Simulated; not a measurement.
A run: PbSe with a change (P = 30 GPa); the program, PBE, PAW, cutoff 420 eV, spin-orbit coupling left out.

Input:

Input:
```yaml
crystal:
  lattice:
    - [0, 2.8767285788, 2.8767285788]
    - [2.8767285788, 0, 2.8767285788]
    - [2.8767285788, 2.8767285788, 0]
  atoms:
    - { symbol: Se, position: [0, 0, 0] }
    - { symbol: Pb, position: [0.5, 0.5, 0.5] }
basis: { ecutwfc: 420, ecutrho_ratio: 4, xc_grid: 2, fft_grid_basis: typed }
kpoints: { mp_grid: { grid: [9, 9, 9] } }
hamiltonian:
  xc: pbe
  dispersion: none
  pseudopotentials: { kind: paw }
scf: { occupations: { method: fermi_dirac, width: 0.05 } }
relax: { f_tol: 0.01, max_steps: 60, cell: { stress_tol: 0.02, p_target: 30.0 } }
output: { forces: true, stress: true }
checkpoint: { write: state.ck, write_every: 1000 }
```

Output (explanatory and most iteration lines left out):

```
Relaxation: its limit of steps is 60 (relax.max_steps)
Pseudopotential: Se, paw, valence charge 16
Pseudopotential: Pb, paw, valence charge 14
Crystal: 2 atoms, lattice volume = 47.613 Å³
Basis set: ecut = 420 eV, 941 PW (Γ), exchange–correlation on 60×60×60 points (8 copies of the dense FFT grid, shifted against one another)
Bands: 19, of which v1, the nominal top of the filled ones, is band 15 counted from 1 (14 counted from 0)
Symmetry: 48 space group operations
Space group: Fm-3m (ITA 225), of the structure as read, at distance tolerance 3.6e-5 Å
k-points: 35 of 729
Functional: x = pbe(κ = 0.804, μ = 0.2195149727645171), c = pbe(β = 0.06672455060314922)
SCF iter   1: F=—  HF=-17376.054687 eV  |F-HF|=—  |Δ(HF+E_count)|=         —  Δρ=7.94e-4  dr2=2.60e-4  ethr=1.77e-3  ⟨swp⟩=6.1  Hψ=3269  notcnv=0
SCF iter   2: F=—  HF=-17376.053704 eV  |F-HF|=—  |Δ(HF+E_count)|=   9.82e-4  Δρ=4.07e-4  dr2=4.93e-5  ethr=8.66e-7  ⟨swp⟩=2.5  Hψ=1497  notcnv=0
SCF 1 converged in 6 iterations: F = -17376.053726 eV  dr2 = 2.48e-8
relax step   1: F+E_penalty+E_count = -17376.05372579 eV  Δ(F+E_penalty+E_count) = +0.000e0 eV  max|allowed force component| = 3.132e-29 eV/Å  Δτ_max = 0.0000 Å  P = +17.994 GPa  Ω = 47.613 Å³  (6 SCF iters, dr2 threshold 1.00e-7 eV, accepted)
[... steps on the carried basis left out ...]
relax step   6: F+E_penalty+E_count = -17375.46449126 eV  Δ(F+E_penalty+E_count) = +5.781e-4 eV  max|allowed force component| = 2.041e-29 eV/Å  Δτ_max = 0.0000 Å  P = +29.997 GPa  Ω = 43.613 Å³  stress off target by 3.13e-3 GPa  SCF on the basis re-selected at this cell (its energy is not comparable with the rows above)  (6 SCF iters)
SCF converged after 6 iterations
Free energy (F): -17375.464491 eV
Internal energy: -17375.464391 eV  (E = F + TS)
E sigma→0 (E₀):  -17375.464441 eV
Entropy (-TS):   -0.000100 eV (-0.050 meV/atom)
Fermi energy:    14.083668 eV
--- Forces (eV/Å), atoms counted from 1 ---
  atom   1  Se    -0.00000000     0.00000000     0.00000000
  atom   2  Pb     0.00000000    -0.00000000     0.00000000
--- Stress (GPa, compression-positive) ---
       29.996869      -0.000000       0.000000
       -0.000000      29.996869      -0.000000
        0.000000       0.000000      29.996869
  P = ⅓ Tr σ = 29.9969 GPa (299.969 kbar)
--- Relaxed structure (5 steps of the walk, 5 accepted, 1 SCFs on fresh bases) ---
  cell:  # Å, volume = 43.6133 Å³
    - [2.3160058193900825e-33, 2.7938056895191874, 2.7938056895191874]
    - [2.7938056895191874, -1.4609387001197913e-33, 2.7938056895191874]
    - [2.7938056895191874, 2.7938056895191874, 5.732293537007525e-35]
  atoms:
    - { symbol: Se, position: [-1.1855483928207221e-35, 2.3013586448900203e-35, 2.859263770923135e-35] }
    - { symbol: Pb, position: [0.5, 0.5, 0.5] }
```

Spin-orbit coupling is missing from the scalar runs, and it is large for Pb. No symmetry-breaking start was tried, so stability is untested. So far from ambient conditions the real material may have changed phase.
